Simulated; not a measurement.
Starting structure for Ag on the 1x1 (10-10) surface of wurtzite ZnO (cut with top plane O + Zn), one in a 2x1 cell, started at the site 'bridge Zn-Zn (span 3.3 Å)'.

Host crystal: wurtzite ZnO, with a band gap (PBE, scalar-relativistic without spin-orbit coupling).

```xyz
33
Lattice="6.5590 0.0000 0.0000 0.0000 5.2938 0.0000 0.0000 0.0000 28.5000" Properties=species:S:1:pos:R:3 pbc="T T T"
O      1.6397     1.9980     9.5337
O      4.9192     1.9980     9.5337
Zn     1.6397     5.4592     9.8703
Zn     4.9192     5.4592     9.8703
O      0.0000     4.6170    10.4747
O      3.2795     4.6170    10.4747
Zn     0.0000     2.6193    10.3425
Zn     3.2795     2.6193    10.3425
O      0.0000     1.9680    12.3364
O      3.2795     1.9680    12.3364
Zn     0.0000     5.2726    12.4339
Zn     3.2795     5.2726    12.4339
O      1.6397     4.6064    13.3227
O      4.9192     4.6064    13.3227
Zn     1.6397     2.5965    13.2567
Zn     4.9192     2.5965    13.2567
O      1.6397     1.9595    15.1773
O      4.9192     1.9595    15.1773
Zn     1.6397     5.2434    15.2433
Zn     4.9192     5.2434    15.2433
O      0.0000     4.6149    16.1636
O      3.2795     4.6149    16.1636
Zn     0.0000     2.6257    16.0661
Zn     3.2795     2.6257    16.0661
O      0.0000     1.9701    18.0253
O      3.2795     1.9701    18.0253
Zn     0.0000     5.2662    18.1575
Zn     3.2795     5.2662    18.1575
O      1.6397     4.6449    18.9663
O      4.9192     4.6449    18.9663
Zn     1.6397     2.8123    18.6297
Zn     4.9192     2.8123    18.6297
Ag     0.0000     2.8123    20.8263
```

The numbers are results of PBE (plane waves to 420 eV, PAW), not measurements.

Model: 33-atom slab, 9.4 Å thick at the start under the adsorbate (thin: gaps and levels are the slab's own), 3x4x1 mesh, Fermi-Dirac 0.01 eV, dipole correction, 16 atoms held, the rest relaxed; held to the start's symmetry, so lower structures may exist; spin-polarised, no spin-orbit, no U, no dispersion correction. Held atoms (counted from 1): 1, 2, 3, 4, 5, 6, 7, 8, 9, 10, 11, 12, 13, 14, 15, 16.

Question: Which atoms move most when this structure relaxes, how far, and what energy is gained?

Answer: the energy falls by 0.28 eV. The run ends with a moment of 0.2 μB a cell, a value that depends on the mesh. At the end the atoms nearest to Ag are two O at 2.47 Å, then two Zn at 2.84 Å. In PBE this state lies 0.10 eV over the lowest of the starts that converged ('bridge Zn-Zn (span 3.3 Å) #2'). Moves over a fifth of the largest (Å, atoms counted from 1):

```tsv
atom	Δx	Δy	Δz
Ag33	0.00	1.12	-0.07
```

Path of the relaxation:

```
step  E − E_final (eV)
----  ----------------
1                0.284
2                0.222
4                0.118
5                0.058
6                0.018
7                0.006
9                0.000
10               0.000
```
